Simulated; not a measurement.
# Several settings converged on GaSb (R3m, 2 atoms in the cell)

```
CELL_PARAMETERS angstrom
      0.00000     3.06525     3.06525
      3.06525     0.00000     3.06525
      3.06525     3.06525     0.00000
ATOMIC_POSITIONS crystal
  Ga 0.00471 0.00471 0.00471
  Sb 0.25000 0.25000 0.25000
```

Base method: PBEsol, default PAW files made with PBE (plane waves).

Base settings: basis.ecutwfc = 30.9 Ry; kpoints.mp_grid.grid = 7 7 7; hamiltonian.xc = pbesol; hamiltonian.pseudopotentials = {kind: paw} (the program's default PAW files); scf.occupations.method = fermi_dirac; scf.occupations.width = 0.0015 Ry.

The count of work is k-points × plane waves × bands × iterations; it is no time. Core times come from one kind of shared machine, to one figure; runs under 30 s give none.

**The k-point mesh at a smearing width of 0.02 eV**

Only quantities that move along the ladder and can be compared are tabulated.

```csv
kpoints.mp_grid.grid,free energy less the last step's (meV/atom),pressure (GPa),largest difference of a force vector from the last step's (eV/Å),count of work / last,core time / last (rough)
3 3 3,304.38,1.89,0.096,0.0059,–
5 5 5,38.27,-0.15,0.019,0.019,–
8 8 8,3.87,-0.40,0.004,0.063,–
10 10 10,1.14,-0.42,0.002,0.11,–
15 15 15,0.09,-0.42,0.000,0.34,0.5
18 18 18,0.02,-0.43,0.000,0.57,0.6
22 22 22,0.00,-0.43,0.000,1.0,1
```

Coarsest kpoints.mp_grid.grid that holds the free energy within 2 meV/atom of the last step, with all finer ones: 10 10 10, at 0.11 of the last step's count of work; the step before is off by 3.9 meV/atom.

Coarsest kpoints.mp_grid.grid that holds the forces within 0.005 eV/Å of the last step, with all finer ones: 8 8 8, at 0.063 of the last step's count of work; the step before is off by 0.019 eV/Å.

Coarsest kpoints.mp_grid.grid that holds the pressure within 1 GPa of the last step, with all finer ones: 5 5 5, at 0.019 of the last step's count of work; the step before is off by 2.3 GPa.

**The width of Gaussian smearing**

In this ladder: kpoints.mp_grid.grid = 12 12 12; scf.occupations.method = gaussian.

Narrow widths need finer meshes than wide ones, so the last steps can hold mesh noise.

Only quantities that move along the ladder and can be compared are tabulated; pressure and forces are left out, as mesh noise rules them at narrow widths.

```tsv
scf.occupations.width	free energy less the last step's (meV/atom)	energy extrapolated to zero width less the last step's (meV/atom)
0.0735 Ry	-24.36	19.86
0.0367 Ry	-2.12	1.23
0.022 Ry	-0.48	0.18
0.0147 Ry	-0.15	0.06
0.0073 Ry	-0.02	0.00
0.0037 Ry	0.00	0.00
```

Widest scf.occupations.width that holds the free energy within 5 meV/atom of the last step, with all finer ones: 0.0367 Ry; the step before is off by 24 meV/atom.

Widest scf.occupations.width that holds the energy extrapolated to zero width within 2 meV/atom of the last step, with all finer ones: 0.0367 Ry; the step before is off by 20 meV/atom.

**The width of cold smearing**

In this ladder: kpoints.mp_grid.grid = 12 12 12; scf.occupations.method = cold.

Narrow widths need finer meshes than wide ones, so the last steps can hold mesh noise.

Only quantities that move along the ladder and can be compared are tabulated; pressure and forces are left out, as mesh noise rules them at narrow widths.

```tsv
scf.occupations.width	free energy less the last step's (meV/atom)
0.0367 Ry	4.27
0.022 Ry	0.72
0.0147 Ry	0.23
0.0073 Ry	0.06
0.0037 Ry	0.00
```

Widest scf.occupations.width that holds the free energy within 0.5 meV/atom of the last step, with all finer ones: 0.0147 Ry; the step before is off by 0.72 meV/atom.

On the base run: the starting cell has typed, rounded lattice constants, without a prior relaxation at this level. Its lattice was rescaled by up to half a per cent. One atom was moved a little off its site on purpose. The program's pressure includes its estimate of the finite-basis (Pulay) stress. The run gives no clean gap (levels at the Fermi energy touch, overlap or are partly filled at this smearing), which alone does not show that the compound is a metal.

Left out of this page: 4 runs of the series outside the window shown, repeating another row's setting, or not comparable; 1 run of the series unsound by tests on forces, stress, charge or solver warnings.

Keys are those of the program.
